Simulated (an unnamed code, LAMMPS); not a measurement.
Si well of 12 atomic layers along [001] in random Si0.8Ge0.2, interfaces graded over 8 layers

Cell 16.58 × 16.58 × 49.46 Å, Si560Ge88, 648 atoms. Prepared with LAMMPS with Tersoff's 1989 multicomponent potential (SiCGe.tersoff): minimisation of the atomic positions. The cell was held fixed here and under DFT; it is stretched for both (pressure −2.7 GPa with Tersoff's potential, −0.7 GPa with PBE), so only the positions inside it are compared. 

That structure was relaxed on with PBE, support functions at accuracy medium on the grid of 370 eV in the unnamed code. Basis: localised support functions (accuracy medium) on a full density matrix. k-points: zone centre alone; occupations: Fermi-Dirac, 0.010 eV; spin polarisation not allowed. Spin-orbit coupling is left out.

Task: What does DFT change in the classical structure?

Result: The energy falls by 0.2 meV an atom over 3 steps; atoms move by 0.009 Å root mean square, 0.02 Å at most.
```tsv
quantity	classical minimum	after DFT steps
4-fold atoms (%)	100.0	100.0
spread of bond angles (°)	0.8	0.9
```
